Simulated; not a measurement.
Take GaN in the NiAs type structure (space group P6_3/mmc, No. 194; a = 2.969 Å, c = 5.041 Å; a model cell, its experimental status unchecked) as the base. Axes: x lies along a and z along c of the hexagonal cell.

Computed with PBEsol (plane waves to 420 eV, PAW, no spin-orbit coupling).

Before the change:

Electron mass: 0.23 mₑ along c, 0.33 mₑ across (at K)

It is then changed as follows: biaxial strain −0.35 %, plane normal [001], relaxed out of plane (Cartesian); in-plane vectors clamped, the third vector and the atoms free.

Predict the new out-of-plane strain.

The out-of-plane strain is +0.06 %.

Predict the new electron mass.

The electron mass changes from 0.23 mₑ along c, 0.33 mₑ across (at K) to 0.23 mₑ out of plane, 0.33 mₑ in plane (at K).

The levels and masses belong to the bands next to the band gap. Masses are band curvatures over ±0.01 Å⁻¹ around the edge. Stability against distortions was not tested. This is not the structure that GaN has at room temperature and ambient pressure.

The program is a quantum-chemistry and plane-wave code.
